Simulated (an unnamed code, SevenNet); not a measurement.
For KNbO3 (model structure, started from the tetragonal perovskite type, P4mm, No. 99, 5 atoms in the cell; like a known high-temperature phase), the machine-learned potential SevenNet-0 (trained on PBE and PBE+U data) gives:

- equilibrium lattice constant a = 4.026 Å
- c axis length = 4.225 Å

### Question
What does r²SCAN in the unnamed code (plane waves, PAW) give for the same quantities?

### Answer

- lattice constant a: 3.975 Å (shrinks by 1.3 %)
- lattice parameter c: 4.110 Å (falls by 2.7 %)

Changes are worked out from the printed values.

Unless a cell is named, each level is at its own relaxed cell (SevenNet-0 13.70, r²SCAN 12.99 Å³/atom).

The unnamed code's density-functional and Hartree–Fock values are scalar-relativistic unless marked +SOC, with PAW data made under PBE.

A model structure was made by putting elements into a prototype or built by hand; here it ended with the formula and space group of a phase in our tables.

The unnamed code is an electronic-structure program.
